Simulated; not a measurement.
A structure of Cu-slab on cBN(111), H below, bare-slab (a run towards one local minimum of the spacing) (facing atoms over hollows or bridges; layers strained to one cell) off equilibrium:

```yaml
crystal:
  lattice:
    - [2.54673, 0.00000, 0.00000]
    - [-1.27336, 2.20553, 0.00000]
    - [0.00000, 0.00000, 32.21200]
  atoms:
    - { symbol: N, position: [0.33333, 0.66667, 0.31200] }
    - { symbol: B, position: [0.66667, 0.33333, 0.32843] }
    - { symbol: N, position: [0.66667, 0.33333, 0.37717] }
    - { symbol: B, position: [0.00000, 0.00000, 0.39361] }
    - { symbol: N, position: [0.00000, 0.00000, 0.44235] }
    - { symbol: B, position: [0.33333, 0.66667, 0.45879] }
    - { symbol: H, position: [0.33333, 0.66667, 0.27940] }
    - { symbol: Cu, position: [0.00000, 0.00000, 0.52864] }
    - { symbol: Cu, position: [0.66667, 0.33333, 0.59262] }
    - { symbol: Cu, position: [0.33333, 0.66667, 0.65661] }
    - { symbol: Cu, position: [0.00000, 0.00000, 0.72060] }
```

The numbers are results of PBE+D3(BJ) (plane waves to 420 eV, PAW), not measurements. Scalar-relativistic, without spin–orbit coupling. Its k-point mesh 18×18×1, Fermi–Dirac width 0.05 eV. A dipole correction is on.

Problem. What forces act on the atoms (eV/Å, in the order given)?

Solution. 
```json
[
 {"atom": "N1", "Fx": "0.000", "Fy": "0.000", "Fz": "0.457"},
 {"atom": "B2", "Fx": "0.000", "Fy": "0.000", "Fz": "0.010"},
 {"atom": "N3", "Fx": "0.000", "Fy": "0.000", "Fz": "-0.801"},
 {"atom": "B4", "Fx": "0.000", "Fy": "0.000", "Fz": "0.536"},
 {"atom": "N5", "Fx": "0.000", "Fy": "0.000", "Fz": "0.003"},
 {"atom": "B6", "Fx": "0.000", "Fy": "0.000", "Fz": "0.591"},
 {"atom": "H7", "Fx": "0.000", "Fy": "0.000", "Fz": "0.155"},
 {"atom": "Cu8", "Fx": "0.000", "Fy": "0.000", "Fz": "-0.956"},
 {"atom": "Cu9", "Fx": "0.000", "Fy": "0.000", "Fz": "0.121"},
 {"atom": "Cu10", "Fx": "0.000", "Fy": "0.000", "Fz": "-0.058"},
 {"atom": "Cu11", "Fx": "0.000", "Fy": "0.000", "Fz": "-0.058"}
]
```
